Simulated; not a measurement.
A 33-atom cell of B interstitial in fcc Ag, charge 0, off equilibrium (a step of a relaxation). Method: PBE, PAW (plane waves to 420 eV). 6×6×6 shifted k-points, no spin polarisation. The relaxation began from host sites. No random moves were made, so the site's symmetry is held. Other starts of this defect can end lower.

```
33
Lattice="8.297 0.000 0.000 0.000 8.297 0.000 0.000 0.000 8.297" Properties=species:S:1:pos:R:3 pbc="T T T"
Ag     0.000     0.000    -0.004
Ag     0.000     2.062     2.074
Ag     2.062     0.000     2.074
Ag     2.041     2.041    -0.033
Ag     0.000     0.000     4.153
Ag     0.000     2.070     6.223
Ag     2.070     0.000     6.223
Ag     2.041     2.041     4.182
Ag     0.000     4.148    -0.012
Ag     0.000     6.235     2.074
Ag     1.995     4.148     2.074
Ag     2.041     6.256    -0.033
Ag     0.000     4.148     4.160
Ag     0.000     6.227     6.223
Ag     2.062     4.148     6.223
Ag     2.041     6.256     4.182
Ag     4.148     0.000    -0.012
Ag     4.148     1.995     2.074
Ag     6.235     0.000     2.074
Ag     6.256     2.041    -0.033
Ag     4.148     0.000     4.160
Ag     4.148     2.062     6.223
Ag     6.227     0.000     6.223
Ag     6.256     2.041     4.182
Ag     4.148     4.148    -0.079
Ag     4.148     6.301     2.074
Ag     6.301     4.148     2.074
Ag     6.256     6.256    -0.033
Ag     4.148     4.148     4.227
Ag     4.148     6.235     6.223
Ag     6.235     4.148     6.223
Ag     6.256     6.256     4.182
B      4.148     4.148     2.074
```

Problem. Which atoms (counted from 1) feel the largest forces, and how much energy is released by the end of this relaxation?

Solution. 
```csv
atom,Fx,Fy,Fz,size (eV/Å)
Ag11,-0.32,0.00,0.00,0.32
Ag26,0.00,0.32,0.00,0.32
Ag27,0.32,0.00,0.00,0.32
Ag29,0.00,0.00,0.32,0.32
Ag25,0.00,0.00,-0.32,0.32
Ag18,0.00,-0.32,0.00,0.32
```
Relaxation lowers the energy by 0.049 eV.
